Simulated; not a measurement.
Base system: PbTiO₃ in the cubic perovskite structure (space group Pm-3m, No. 221; a = 3.967 Å). Axes: x, y, z lie along the cube axes.

(Cell as relaxed with PBE.)

Levels (PAW, earlier PAW set): PBE (420 eV, no spin-orbit coupling); r2SCAN (500 eV, no spin-orbit coupling).

Each level relaxes its own structure.

```json
[
 {"base": "volume per atom", "PBE": "12.48 Å³", "r2SCAN": "12.19 Å³"},
 {"base": "lattice parameter a", "PBE": "3.967 Å", "r2SCAN": "3.936 Å"},
 {"base": "band gap", "PBE": "1.66 eV", "r2SCAN": "1.93 eV"}
]
```

Modification: the cell is compressed by 1.19 % along z with no lateral relaxation, atoms relaxed at fixed cell.

```json
[
 {"quantity": "band gap", "PBE": "1.60 eV", "r2SCAN": "1.86 eV"},
 {"quantity": "smallest direct gap", "PBE": "1.60 eV", "r2SCAN": "1.86 eV"},
 {"quantity": "stress (xx, yy, zz, yz, xz, xy; compression positive)", "PBE": "(1.45, 1.45, 3.59, 0.00, 0.00, 0.00) GPa", "r2SCAN": "(1.58, 1.58, 4.06, 0.00, 0.00, 0.00) GPa"}
]
```

PBE's band gap lies 0.26 eV below r2SCAN's; PBE's smallest direct gap lies 0.26 eV below r2SCAN's. Neither level is exact; r2SCAN is the comparison here, not a measurement.

With Pb present, leaving out spin-orbit coupling can change the band edges. The cells carry an imposed strain or load. Whether these cells are dynamically stable was not tested. The final runs are not spin-polarised. Many cubic perovskites are stable only at high temperature; tilts and polar distortions were not tested. This is not the structure that PbTiO3 has at room temperature and ambient pressure.
